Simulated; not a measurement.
The starting structures come from a database of crystals and need not be the phases stable at ambient conditions.

**Evanescent states of TiZnO₃ (R3c, not sure to be the ambient phase, 10 atoms a cell, 10.6 Å³ an atom, -8 GPa at this level) along the normal of (110)**

Computed with PBEsol (plane waves, PAW).

The gap is the functional's own, uncorrected, and κ follows it; spin-orbit coupling is left out.

Energies count from the valence-band top; κ is the least over a 6×4 mesh across the current.

```csv
E (eV),κ (1/Å),where
0.07,0.147,Γ
0.21,0.245,Γ
0.35,0.309,Γ
0.49,0.351,off Γ
0.63,0.385,off Γ
0.77,[?],off Γ
0.91,[?],off Γ
1.05,[?],off Γ
1.19,[?],off Γ
1.33,[?],off Γ
1.47,[?],off Γ
1.61,[?],off Γ
1.75,[?],off Γ
1.89,[?],off Γ
2.03,[?],off Γ
2.17,0.389,off Γ
2.31,0.369,off Γ
2.45,0.342,off Γ
2.59,0.305,off Γ
2.73,0.227,Γ
```

Task: Fill in the missing entries.

Result: 
- 0.77, κ (1/Å): 0.406
- 0.91, κ (1/Å): 0.421
- 1.05, κ (1/Å): 0.424
- 1.19, κ (1/Å): 0.425
- 1.33, κ (1/Å): 0.425
- 1.47, κ (1/Å): 0.424
- 1.61, κ (1/Å): 0.422
- 1.75, κ (1/Å): 0.417
- 1.89, κ (1/Å): 0.412
- 2.03, κ (1/Å): 0.401
